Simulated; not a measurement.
**Migration barriers: interstitial H in zinc-blende AlSb, charge state -1**

Defect: interstitial H in zinc-blende AlSb, charge state -1. Method: PBE, PAW (plane waves to 420 eV).

Cell of 64 host sites held at the relaxed PBE lattice; one k-point at (0.250, 0.250, 0.250); Fermi-Dirac width 0.01 eV, spin-restricted; finite-size errors left in. Static, classical nuclei. Spin-orbit coupling is left out. The charge state is imposed; whether it is stable for some Fermi level was not computed. Sites that were not tried may lie lower.

Barriers: single points on a 2×2×2 k-point mesh shifted by half a step at the bands' geometries (they differ from the bands' own by up to 0.13 eV, and are uncertain by about as much).

```
Route                                      Start site over the lowest site run (eV)  Hop (Å)  Forward barrier (eV)  Backward barrier (eV)  Neighbours at the start  Neighbours at the saddle                        Saddle order  Forward, on the band's own sampling (eV)
-----------------------------------------  ----------------------------------------  -------  --------------------  ---------------------  -----------------------  ------------------------  ----------------------------------  ----------------------------------------
a concerted move, in which H travels most                                      1.13     2.04                  0.12                   1.25             Al at 1.60 Å              Al at 1.60 Å  not checked, on a symmetry element                                      0.03
a concerted move, in which H travels most                                      0.00     2.06                  1.26                   0.12             Al at 1.69 Å              Al at 1.60 Å  not checked, on a symmetry element                                      1.13
```

Paths come from nudged elastic bands with a climbing image.  A band can be held on a symmetry element, so unchecked saddle points there may be too high.

The whole set of runs took roughly 4 core-hours.
